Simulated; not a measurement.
Here is the system:

```yaml
crystal:
  lattice:
    - [4.59298, 0.00000, 0.00000]
    - [0.00000, 4.59298, 0.00000]
    - [2.29649, -2.29649, 3.27264]
  atoms:
    - { symbol: Na, position: [0.00000, 0.00000, 0.00000] }
    - { symbol: I, position: [0.50000, 0.50000, 0.00000] }
```

No spin polarisation.

The values are results of plane-wave PAW DFT at the PBE level (unnamed code 420 eV), no spin-orbit coupling, not measurements. Settings: 9×9×9 k-points, 0.05 eV Fermi–Dirac smearing.

**Question.** Predict the space group, electron mass, gap character and valence-band top at Γ.

**Answer.** Space group: I4/mmm (No. 139)
Electron mass: 0.27 mₑ (at Γ)
Gap character: direct at Γ
Valence-band top at Γ (three highest levels, from the VBM): 0.00, -0.01, -0.01 eV

Spin-orbit coupling, missing from the scalar runs, can matter with I. The cells carry an imposed strain or load. Masses are band curvatures over ±0.01 Å⁻¹ around the edge. Stability against distortions was not tested. The cell was made from NaI in the rock salt structure (space group Fm-3m, No. 225) by this change: biaxial strain −0.50 %, plane normal [001], relaxed out of plane.
